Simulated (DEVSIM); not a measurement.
System: TiN/ZrO2/p-Ge capacitor, at 300 K.

```csv
layer (left to right),material,thickness (nm),Na (cm⁻³)
1,ZrO2,15.0,-
2,Ge,350,2.9e18
```

Metal gate on the left, work function 4.7 eV. Fixed charge at the semiconductor interface -8.6e10 cm⁻² (in units of +e); no interface traps.

This is a model device: material constants are rounded textbook-type values typed into the input, and sizes, dopings and lifetimes were drawn at random. Values at 300 K.

```
parameter      ZrO2       Ge
-------------  ----  -------
gap (eV)        5.7    0.664
affinity (eV)   2.6        4
permittivity     25       16
Nc (cm⁻³)         -  1.04e19
Nv (cm⁻³)         -     6e18
```

Simulated with DEVSIM: 1D Poisson equation in equilibrium, Boltzmann statistics, complete ionisation; no quantum confinement or tunnelling. Metal contacts follow the ideal Schottky-Mott rule: no Fermi-level pinning, no interface dipoles.

The substrate doping was swept, all else fixed.

| substrate doping (cm^-3) | flat-band voltage (V) | threshold voltage (band bending 2φF) (V) | minimum of the low-frequency capacitance (μF/cm²) |
|---|---|---|---|
| 1.4e17 | 0.14 | 0.71 | 0.194 |
| 2.9e17 | 0.12 | 0.79 | 0.254 |
| 5.8e17 | 0.11 | 0.89 | 0.326 |
| 1.4e18 | 0.08 | 1.07 | 0.432 |
| 2.9e18 | 0.06 | 1.29 | 0.537 |

From the first row to the last the flat-band voltage goes from 0.14 to 0.06. From the first row to the last the threshold voltage (band bending 2φF) goes from 0.71 to 1.29.
